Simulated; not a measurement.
Input and output of a self-consistent single point for MgAl2O4 (Fd-3m, 14 atoms in the cell) (unnamed code).

Method of the run: PBE-D3BJ-ATM, PAW files (plane waves; the unnamed code).

```xyz
14
Lattice="0.0000 4.1299 4.1299 4.1299 0.0000 4.1299 4.1299 4.1299 0.0000" Properties=species:S:1:pos:R:3 pbc="T T T"
Mg     2.0649     2.0649     2.0649
Mg     0.0000     0.0000     0.0000
Al     5.1624     3.0974     3.0974
Al     3.0974     3.0974     5.1624
Al     3.0974     5.1624     3.0974
Al     5.1624     5.1624     5.1624
O      7.1140     7.1140     7.1140
O      3.2107     5.0490     5.0490
O      5.2757     5.2757     7.1140
O      5.0490     3.2107     5.0490
O      7.1140     5.2757     5.2757
O      3.2107     3.2107     3.2107
O      5.2757     7.1140     5.2757
O      5.0490     5.0490     3.2107
```

Reference input (self-consistent single point, DFT, PBE, plane waves, PAW files): basis.ecutwfc = 420 eV; kpoints.mp_grid.grid = 4 4 4; hamiltonian.xc = pbe; hamiltonian.pseudopotentials = {kind: paw} (the program's default PAW files); scf.occupations.method = gaussian; scf.occupations.width = 0.05 eV. This run's input differs from it in these lines:

```diff
@@ -27,2 +27,3 @@
   xc: pbe
+  dispersion: d3bjatm
   pseudopotentials: { paw: { folder: ./paw }, kind: paw }
```

Output, abridged:

```
SCF iter   1: F=—  HF=-10565.059569 eV  |F-HF|=—  |Δ(HF+E_count)|=         —  Δρ=9.90e-2  dr2=1.38e1  ethr=3.10e-3  ⟨swp⟩=6.9  Hψ=1990  notcnv=0  defer=13
all-band conjugate gradients solve this SCF's bands
preconditioner: auto → Resta (q_TF=auto, 2.483 Å⁻¹)
SCF iter   2: F=—  HF=-10561.817762 eV  |F-HF|=—  |Δ(HF+E_count)|=    3.24e0  Δρ=4.34e-2  dr2=1.94e0  ethr=3.10e-3  ⟨swp⟩=2.9  Hψ=881  notcnv=0  defer=66
   [... lines left out ...]
SCF iter   5: F=—  HF=-10561.490234 eV  |F-HF|=—  |Δ(HF+E_count)|=   6.94e-3  Δρ=8.85e-4  dr2=1.11e-3  ethr=1.40e-5  ⟨swp⟩=2.2  Hψ=679  notcnv=0  defer=65
SCF iter   6: F=—  HF=-10561.491669 eV  |F-HF|=—  |Δ(HF+E_count)|=   1.44e-3  Δρ=1.41e-4  dr2=2.86e-5  ethr=1.38e-6  ⟨swp⟩=2.0  Hψ=628  notcnv=0  defer=65
SCF iter   7: F=—  HF=-10561.491783 eV  |F-HF|=—  |Δ(HF+E_count)|=   1.14e-4  Δρ=2.83e-5  dr2=8.46e-7  ethr=3.58e-8  ⟨swp⟩=2.0  Hψ=658  notcnv=0  defer=65
SCF iter   8: F=-10561.491784 eV  HF=-10561.491784 eV  |F-HF|=3.30e-8  |Δ(HF+E_count)|=   8.67e-7  Δρ=4.46e-6  dr2=2.52e-8  ethr=1.25e-10  ⟨swp⟩=13.8  Hψ=2498  notcnv=0
SCF 1 converged in 8 iterations: F = -10561.491784 eV  dr2 = 2.52e-8
Free energy (F): -10561.491784 eV
Internal energy: -10561.491784 eV  (E = F + TS)
E sigma→0 (E₀):  -10561.491784 eV
Fermi energy:    8.283288 eV
--- Forces (eV/Å), atoms counted from 1 ---
  atom   1  Mg    -0.00000000     0.00000000    -0.00000000
  atom   2  Mg     0.00000000     0.00000000     0.00000000
  atom   3  Al     0.00000000    -0.00000000    -0.00000000
  atom   4  Al     0.00000000    -0.00000000    -0.00000000
  atom   5  Al     0.00000000    -0.00000000    -0.00000000
  atom   6  Al     0.00000000    -0.00000000     0.00000000
  atom   7  O     -0.04991149    -0.04991149    -0.04991149
  atom   8  O      0.04991149    -0.04991149    -0.04991149
  atom   9  O      0.04991149     0.04991149    -0.04991149
   [... lines left out ...]
  atom  14  O     -0.04991149    -0.04991149     0.04991149
--- Stress (GPa, compression-positive) ---
       -8.848945      -0.000000      -0.000000
       -0.000000      -8.848945       0.000000
        0.000000      -0.000000      -8.848945
  P = ⅓ Tr σ = -8.8489 GPa (-88.489 kbar)
  The stress holds the Pulay correction. Without it, at fixed plane waves, as pw.x and ABINIT print it: P = -9.2402 GPa
```

The run converged in 8 iterations. Against the reference run the pressure goes from -5.81 to -8.85 GPa, the largest force moves little (0.090 to 0.086 eV/Å) and the gap on the mesh stays at 4.835 eV.

The starting cell comes from a database of computed structures (which also holds hypothetical and non-ambient phases and stackings), without a prior relaxation at this level. Its lattice was rescaled by a random factor within 2.5 % of one. With a pressure of about -9 GPa the cell is away from its equilibrium volume at this level. The unnamed code's pressure includes its estimate of the finite-basis (Pulay) stress.

Keys are those of the unnamed code.
